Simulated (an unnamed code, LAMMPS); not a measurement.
Σ163 (991) [1-10] symmetric tilt, annealed from start 1, in Si (diamond structure)

Cell 49.38 × 15.47 × 25.92 Å, Si960, 960 atoms. Prepared with modified Tersoff potential of Kumagai et al. (Si.tersoff.mod) (LAMMPS): 40 ps at 1250 K, cooling over 40 ps and minimisation with the cell free along the normal, at the potential's lattice parameter; then scaled to the PBE one. 

All values below come from PBE, support functions at accuracy medium on the grid of 420 eV (PAW; the unnamed code).

Basis: localised support functions (accuracy medium) on a full density matrix. k-points: zone centre alone; occupations: Fermi-Dirac, 0.020 eV; spin polarisation not allowed. Scalar-relativistic, no spin-orbit coupling.

Geometry partly relaxed: the largest remaining force component is 0.499 eV/Å.

```
Property                                                                                                                                  Value
--------------------------------------------------------------------------------------  -------------------------------------------------------
energy over the perfect crystal(s), per atom                                                                                        73 meV/atom
boundary energy (mean of two; the reference samples k-space alike but not identically)                                                0.73 J/m²
Kohn-Sham gap of the cell on its k-mesh                                                                                                 0.10 eV
weight of the highest filled level on the atoms near the boundaries                                                                        0.81
weight of the lowest empty level on the atoms near the boundaries                                                                          0.76
coordination (neighbours within 2.818 Å)                                                              0.4 % 3-fold, 98.8 % 4-fold, 0.8 % 5-fold
Si-Si bonds, mean ± spread                                                                                                      2.373 ± 0.045 Å
bond angles, mean ± spread                                                                                                        109.3° ± 7.4°
pressure                                                                                                                               0.21 GPa
cost of the final run                                                                   very roughly 80 core-minutes, 16 SCF iterations, 21 GiB
```
